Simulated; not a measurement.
Consider MoS$_{2}$ in the 2H-MoS2 type structure (space group P6_3/mmc, No. 194; a = 3.149 Å, c = 12.091 Å; layered, stacked along the Cartesian z axis). Axes: x lies along a and z along c of the hexagonal cell.

The values are results of PBE-D3(BJ)/PAW, spin-orbit coupling left out, earlier PAW set, not measurements.

Before the change:

Band gap: 0.78 eV
Hole mass: 1.0 mₑ along c, 0.61 mₑ across (at Γ)
Valence-band top at Γ: 0.00, -1.11, -1.28 eV

The change: tensor shear ε_yz = −3.97 % (engineering shear γ = -0.0794), atoms relaxed at fixed cell.

What does the calculation give for the band gap after the change?

The band gap drops by 0.033 eV to 0.74 eV.

What does the calculation give for the stress after the change?

The stress (xx, yy, zz, yz, xz, xy; compression positive) comes out as (0.40, -0.08, 0.68, 0.41, 0.00, 0.00) GPa.

What does the calculation give for the hole mass after the change?

The hole mass goes from 1.0 mₑ along c, 0.61 mₑ across (at Γ) to 0.57 mₑ along x, 0.65 mₑ along y, 1.0 mₑ along z (at Γ).

Estimate the effect on the valence-band top at Γ.

The valence-band top at Γ (three highest levels, from the VBM) changes from 0.00, -1.11, -1.28 eV to 0.00, -1.11, -1.33 eV.

Estimate the effect on the energy relative to the base.

The energy goes up by 4.8 meV/atom.

The cells carry an imposed strain or load. Masses are band curvatures over ±0.01 Å⁻¹ around the edge. No phonon test of stability was made. Under tensor shear ε_yz = −3.97 % atoms moved by over 0.3 Å (layers or molecules slid or turned), so the response is not a plain elastic one.
